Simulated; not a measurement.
Consider a periodic stack without vacuum, zinc-blende ZnSe (0 0 1) on zinc-blende InP (0 0 1) (film strained to the substrate, started from cuts of the bulks and a machine-learned relaxation; slabs In5P6 and Se4Zn4, which can lie off the formulas): substrate slab In5P6, film Se4Zn4, surface cells [[1, 0], [1, 1]] and [[1, 0], [1, 1]], film strained by +3.9 and +3.9 %, outermost planes P/P and Se/Zn as cut, which need not be the usual terminations and can put a slab off its formula. Its start:

```
In5Zn4P6Se4
1.0
    4.21436     0.00000     0.00829
    0.00000     4.21436    -0.04697
    0.05972    -0.67782    28.21747
In P Se Zn
5 6 4 4
Direct
  0.99821   0.98797   0.18803
  0.49413   0.46360   0.08280
  0.99498   0.03584   0.40026
  0.49803   0.51603   0.29394
  0.49152   0.60287   0.50696
  0.99606   0.47478   0.13717
  0.51633   0.95011   0.03269
  0.99656   0.52553   0.34667
  0.49680   0.00316   0.24149
  0.98777   0.42326   0.55053
  0.49341   0.06446   0.45144
  0.42575   0.15753   0.72020
  0.91843   0.63513   0.62373
  0.41237   0.20950   0.91533
  0.91970   0.68332   0.81763
  0.41985   0.66991   0.76861
  0.92834   0.17212   0.67327
  0.42996   0.69530   0.96343
  0.91514   0.19452   0.86514
```

The start was prepared with a machine-learned potential, and the result is one local minimum, with the in-plane cell held and forces under 0.04 eV/Å; the film can end far from its bulk form.

Level of theory: PBE (plane waves to 420 eV, PAW). No spin–orbit coupling; the runs are not spin-polarised; PBE gaps are too small against experiment. Its k-point mesh 6×6×1, Fermi–Dirac width 0.05 eV.

### Question
Predict the relaxed interface.

### Answer
```
Item                                                                                                             Result
-------------------------------------------------------------------------------  --------------------------------------
interface area                                                                                                  17.8 Å²
period                                                                                                          27.66 Å
heights between the nearest atoms of the two slabs at the two interfaces                                2.13 and 1.16 Å
P–Zn contacts across the interfaces within 1.22 times the sum of covalent radii                          2, mean 2.41 Å
P–Se contacts across the interfaces within 1.22 times the sum of covalent radii                          1, mean 2.25 Å
two interfaces                                                                   unlike, so that offsets are their mean
```
